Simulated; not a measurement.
```yaml
crystal:
  lattice:
    - [4.05606, 0.00000, 0.00000]
    - [0.00000, 4.05606, 0.00000]
    - [0.00000, 0.00000, 48.49858]
  atoms:
    - { symbol: Cd, position: [0.00000, 0.00000, 0.00062] }
    - { symbol: S, position: [0.50000, 0.50000, 0.99999] }
    - { symbol: Cd, position: [0.50000, 0.50000, 0.05487] }
    - { symbol: S, position: [0.00000, 0.00000, 0.05510] }
    - { symbol: Cd, position: [0.00000, 0.00000, 0.10990] }
    - { symbol: S, position: [0.50000, 0.50000, 0.10984] }
    - { symbol: Cd, position: [0.50000, 0.50000, 0.16466] }
    - { symbol: S, position: [0.00000, 0.00000, 0.16467] }
    - { symbol: Cd, position: [0.00000, 0.00000, 0.21950] }
    - { symbol: S, position: [0.50000, 0.50000, 0.21952] }
    - { symbol: Cd, position: [0.50000, 0.50000, 0.27434] }
    - { symbol: S, position: [0.00000, 0.00000, 0.27433] }
    - { symbol: Cd, position: [0.00000, 0.00000, 0.32917] }
    - { symbol: S, position: [0.50000, 0.50000, 0.32918] }
    - { symbol: Cd, position: [0.50000, 0.50000, 0.38400] }
    - { symbol: S, position: [0.00000, 0.00000, 0.38400] }
    - { symbol: Cd, position: [0.00000, 0.00000, 0.43884] }
    - { symbol: S, position: [0.50000, 0.50000, 0.43883] }
    - { symbol: Cd, position: [0.50000, 0.50000, 0.49366] }
    - { symbol: S, position: [0.00000, 0.00000, 0.49367] }
    - { symbol: Cd, position: [0.00000, 0.00000, 0.54850] }
    - { symbol: S, position: [0.50000, 0.50000, 0.54848] }
    - { symbol: Cd, position: [0.50000, 0.50000, 0.60334] }
    - { symbol: S, position: [0.00000, 0.00000, 0.60333] }
    - { symbol: Cd, position: [0.00000, 0.00000, 0.65810] }
    - { symbol: S, position: [0.50000, 0.50000, 0.65816] }
    - { symbol: Cd, position: [0.50000, 0.50000, 0.71313] }
    - { symbol: S, position: [0.00000, 0.00000, 0.71290] }
    - { symbol: Cd, position: [0.00000, 0.00000, 0.76738] }
    - { symbol: S, position: [0.50000, 0.50000, 0.76801] }
    - { symbol: Cd, position: [0.50000, 0.50000, 0.82422] }
    - { symbol: Se, position: [0.00000, 0.00000, 0.82513] }
    - { symbol: Cd, position: [0.00000, 0.00000, 0.88400] }
    - { symbol: Se, position: [0.50000, 0.50000, 0.88400] }
    - { symbol: Cd, position: [0.50000, 0.50000, 0.94378] }
    - { symbol: Se, position: [0.00000, 0.00000, 0.94287] }
```

The numbers are results of PBE (plane waves to 420 eV, PAW), not measurements. No spin–orbit coupling; PBE gaps are too small against experiment. Its k-point mesh 8×8×1, Fermi–Dirac width 0.01 eV.

### Question
This cell holds two materials in layers. Name them, and give its gap.

### Answer
A (001) superlattice of 15 layers of CdS and 3 of CdSe (both in the rock salt type), in-plane lattice that of CdSe; the cell holds Cd18S15Se3 (CdS and CdSe held in this type, which need not be the stable form).
- strain of bulk CdS held on this lattice, in plane and along the normal: +4.39 %, then -3.25 %
- PBE gap of the superlattice over the mesh and listed points off it: closed, bands overlapping by 0.2 eV, a closing that PBE's small gaps can cause
